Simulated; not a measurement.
Mg_Si in alpha quartz (start: the Si site; 72-site cell, 2×2×2 Γ-centred sampling). Calculation: PBE, PAW (plane waves to 420 eV). Total energies of the localised charge states, counted from that of charge 0, and their image corrections (point charge with alignment); the host's valence-band maximum lies at 1.990 eV on the cells' energy zero and its gap is 5.68 eV.

```
charge         moment (μB)  E − E(first) (eV)  correction (eV)
------  ------------------  -----------------  ---------------
0                      2.0              0.000            0.000
−1                     1.0              2.489            0.423
−2      not spin-polarised              5.504            1.586
```

### Question
Derive the transition levels above the valence-band maximum and say which of them are thermodynamic.

### Answer
A level is the Fermi energy at which two charges have equal formation energy: ε(q/q′) = [E(q′) + corr(q′) − E(q) − corr(q)] / (q − q′) − E_VBM.
ε(0/−1) = [(2.489 + 0.423) − (0.000 + 0.000)] / 1 − 1.990 = 0.92 eV
ε(−1/−2) = [(5.504 + 1.586) − (2.489 + 0.423)] / 1 − 1.990 = 2.19 eV
Thermodynamic levels at least 0.1 eV inside the gap: (0/−1) at 0.92 eV; (−1/−2) at 2.19 eV. Corrections reach 1.59 eV, so the outer levels may be off by several tenths of an eV. Only the charges listed were compared. Charge +1 has its level within 0.1 eV of a band edge or past it. Flagged in the runs: a doubtful potential alignment, a host whose relaxation on this sampling wasn't shown to rest, a strain field that reaches the edge of the cell.
